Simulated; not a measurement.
**Rock-salt LaN**

Computed with HSE06+SOC (PAW).

Settings: plane-wave cutoff 460 eV, 8×8×8 k mesh, Fermi–Dirac smearing 0.01 eV, PAW data made under PBE.

Cell: measured lattice: a = 5.3050 Å, b = 5.3050 Å, c = 5.3050 Å, α = 90.00°, β = 90.00°, γ = 90.00°.

```
Item                                     Value
--------  ------------------------------------
band gap  0.65 eV (on the SCF k mesh) (direct)
Γ–Γ gap                                4.02 eV
```

Note: cell and atoms aren't relaxed at this level (pressure -1.3 GPa).

Static lattice: no zero-point or thermal effects.
